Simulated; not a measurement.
Step 1 of the relaxation of B on the Si site in alpha quartz, charge −1: positions (Å) and forces (eV/Å). Method: PBE, PAW (plane waves to 420 eV). 2×2×2 Γ-centred k-points, no spin polarisation. The relaxation began from host sites, with small random moves.

```
72
Lattice="10.0423 0.0000 0.0000 -5.0211 8.6968 0.0000 0.0000 0.0000 11.0190" Properties=species:S:1:pos:R:3:forces:R:3 pbc="T T T"
B     -1.1841     2.1071     1.8839   -0.1084   -0.5420    0.0283
Si     2.3877    -0.0015     3.6800    0.7185   -0.4120   -1.7022
Si     1.3287     2.2826    -0.0578   -2.1340    0.8533    3.2892
O     -1.1174     3.2076     2.9434    1.1386    0.1376   -0.4230
O      0.2950     1.8275     1.1154   -2.3530    0.5564    0.9189
O      1.4705     1.0601     4.3799   -1.1950    2.1112    1.7425
O      0.8878     3.6546     4.8109   -0.9507    1.1999   -0.7903
O      3.3389     0.6937     2.5334   -0.1355   -0.3030    0.4209
O      2.7481     2.5411     0.7001    0.8040    0.2362   -0.2517
Si    -1.1997     2.0807     7.3478    0.0139   -0.1288   -0.1185
Si     2.3872     0.0059     9.1791    0.0334   -0.2459    0.5999
Si     1.3133     2.2821     5.5030   -0.0310   -1.2240   -0.4362
O     -1.0643     3.2375     8.4711   -0.2636    0.0667   -0.1712
O      0.2393     1.8083     6.6465    0.2292   -0.0189   -0.2404
O      1.4373     1.1197     9.8850    0.5155   -1.1673   -1.6025
O      0.7955     3.6885    10.2740    1.4953   -0.9416    0.8492
O      3.3323     0.6849     8.0525    0.1905    0.1544   -0.2614
O      2.7460     2.5513     6.2155    0.5612   -0.2311    0.4788
Si    -3.7133     6.4189     1.8302    0.4284    0.0401    0.4524
Si    -0.1221     4.4050     3.6924   -1.3120   -5.2910   -1.1809
Si    -1.1983     6.6230    -0.0087    0.0065   -0.1263    0.5794
O     -3.5796     7.5907     2.9606    0.0450   -0.4379   -0.0810
O     -2.2687     6.1440     1.1252   -0.0206    0.1542   -0.0790
O     -1.0677     5.4630     4.3862   -0.7425    0.9543    0.8259
O     -1.6888     8.0110     4.8006    0.5029   -0.5621    0.4840
O      0.7748     5.0340     2.5687    1.8374    2.0780   -1.7744
O      0.2468     6.8937     0.6974   -0.0479   -0.0637   -0.0036
Si    -3.7153     6.4205     7.3498    0.4211   -0.0219   -0.3930
Si    -0.1260     4.3456     9.1828   -0.5352    0.6553   -0.5331
Si    -1.1944     6.6309     5.5037   -0.1899    0.2619    0.3691
O     -3.5813     7.5786     8.4712    0.0980    0.3460    0.2887
O     -2.2675     6.1418     6.6402   -0.0420    0.1623   -0.0687
O     -1.0696     5.4686     9.8864   -0.0867   -0.0708   -0.3909
O     -1.6742     8.0063    10.3176   -0.4199    0.3854   -0.5164
O      0.8297     5.0480     8.0537   -0.1734   -0.1564   -0.0557
O      0.2482     6.9016     6.2148   -0.1652   -0.0452   -0.1050
Si     3.8290     2.0795     1.8399    0.6157   -0.5403   -1.1896
Si     7.3841    -0.0283     3.7165    2.3126    3.1833   -3.2729
Si     6.3596     2.3194    -0.0333    0.8359   -2.5854    2.3085
O      3.9457     3.2293     2.9691    0.0706    0.6649    0.5750
O      5.3116     1.8160     1.1648   -1.0855    0.3183   -0.2598
O      6.4331     1.0765     4.4187   -0.4946    0.2846    0.6508
O      5.8532     3.6651     4.8070   -0.0826   -0.2147    0.1789
O      8.3836     0.7427     2.5610   -0.3800    0.9686    0.0787
O      7.7592     2.5150     0.6564    2.7844   -0.1903    1.9449
Si     3.8298     2.0669     7.3508   -0.3903    0.0041   -0.4398
Si     7.4179    -0.0046     9.1893   -0.5214    0.6441    0.4312
Si     6.3360     2.2744     5.5183    0.1259    0.0011   -0.8086
O      3.9501     3.2314     8.4700    0.1713    0.4121    0.3283
O      5.2661     1.8083     6.6470   -0.1520   -0.0322    0.2397
O      6.4081     1.0977     9.8625    0.3010   -0.2582   -0.3948
O      5.8513     3.6568    10.3224   -1.0292    1.7629   -1.3708
O      8.3628     0.6985     8.0555   -0.0529   -0.1941    0.0980
O      7.7782     2.5532     6.2110   -0.0283    0.0041    0.1700
Si     1.3170     6.4247     1.8289   -0.4458   -0.5339    0.5384
Si     4.8954     4.3511     3.6754    0.5405   -0.6889   -0.5024
Si     3.8221     6.6270    -0.0082    0.7139   -0.5725    1.1611
O      1.4482     7.5848     2.9654   -0.5782   -0.8675   -0.1767
O      2.7514     6.1562     1.1241   -0.0456   -0.2355    0.0925
O      3.9560     5.4533     4.3765   -0.3811    0.5332    0.4331
O      3.3448     8.0118     4.8009    0.4345   -0.9859    1.0442
O      5.8532     5.0378     2.5499   -0.1628    0.1401    0.0212
O      5.2691     6.8962     0.7126   -0.6165   -0.1183   -0.5537
Si     1.3116     6.4183     7.3543    0.0626    0.0506   -0.2645
Si     4.9054     4.3467     9.1912    0.0837   -0.1052   -0.0273
Si     3.8157     6.6230     5.5089    0.2716    0.2075   -0.2652
O      1.4345     7.5838     8.4698    0.1986    0.1502    0.0964
O      2.7505     6.1442     6.6351   -0.1343   -0.0305    0.1389
O      3.9563     5.4658     9.8908    0.1254   -0.5020   -0.3566
O      3.3425     7.9486    10.2960   -0.6283    1.4334   -0.9689
O      5.8563     5.0450     8.0522   -0.3134   -0.4156    0.3191
O      5.2604     6.8978     6.2225   -0.2593   -0.0553   -0.1452
```

The cell's energy here lies 2.67 eV above the relaxed end, reached after 6 steps.
